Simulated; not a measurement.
Na₃SbSe₄ (I-43m, No. 217, 8 atoms in the cell; start COD 7222865) was calculated with r²SCAN (plane waves, PAW).

Settings: plane-wave cutoff 560 eV, 6×6×6 k mesh, Fermi–Dirac smearing 0.01 eV, scalar-relativistic PAW data made under PBE.

Cell (measured lattice):

```
Na3SbSe4
1.0
   -3.75050     3.75050     3.75050
    3.75050    -3.75050     3.75050
    3.75050     3.75050    -3.75050
Sb Se Na
1 4 3
Cartesian
  0.00000   0.00000   0.00000
  1.42669   1.42669   1.42669
 -2.32381   2.32381   2.32381
  2.32381   2.32381  -2.32381
  2.32381  -2.32381   2.32381
  3.75050   0.00000   0.00000
  0.00000   3.75050   0.00000
  0.00000   0.00000   3.75050
```

### Question
Predict the band gap and Γ–Γ gap.

### Answer

* **band gap**: 1.58 eV
* **Γ–Γ gap**: 2.45 eV

Note: the file's cell can be that of a phase stable at another temperature; cell and atoms aren't relaxed at this level (largest force component 0.14 eV/Å, pressure 0.5 GPa).

Spin–orbit coupling is not included; with these elements it can move the gap by several tenths of an eV or more.

Static lattice: no zero-point or thermal effects.

It cost very roughly 2.7 core-minutes of CPU time.
